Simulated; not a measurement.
# Pt, response to strain

The parent structure is Pt in the fcc (Cu type) structure (space group Fm-3m, No. 225; relaxed with 0.1 eV smearing).

```
Pt
1.0
    0.00000     1.98594     1.98594
    1.98594     0.00000     1.98594
    1.98594     1.98594     0.00000
Pt
1
Direct
  0.00000   0.00000   0.00000
```

Cartesian axes are those of the cell as printed.

Strains are applied to the cell and any free atomic positions relax; under biaxial strain the out-of-plane vector relaxes too.

Method: Kohn–Sham DFT with the PBE functional, run with PAW and 420 eV plane waves, without spin-orbit coupling, earlier PAW set.

Candidates:
(a) uniaxial strain ε_yy = +5.45 %
(b) biaxial strain +4.86 %, plane normal [111], relaxed out of plane
(c) biaxial strain −4.01 %, plane normal [001], relaxed out of plane
(d) isotropic strain −5.98 %
(e) uniaxial strain ε_yy = −0.41 %

Notes on the quantities. energy relative to the base: free energy F.

### Question
Order them by energy relative to the base, highest first.

### Answer
(d) isotropic strain −5.98 % (+0.510 eV/atom), (b) biaxial strain +4.86 %, plane normal [111], relaxed out of plane (+59 meV/atom), (c) biaxial strain −4.01 %, plane normal [001], relaxed out of plane (+44 meV/atom), (a) uniaxial strain ε_yy = +5.45 % (+40 meV/atom), (e) uniaxial strain ε_yy = −0.41 % (+0.3 meV/atom)

Whether these cells are dynamically stable was not tested. All final runs are without spin polarisation. Pt lies near a magnetic instability that expansion can trigger; it was not tested.
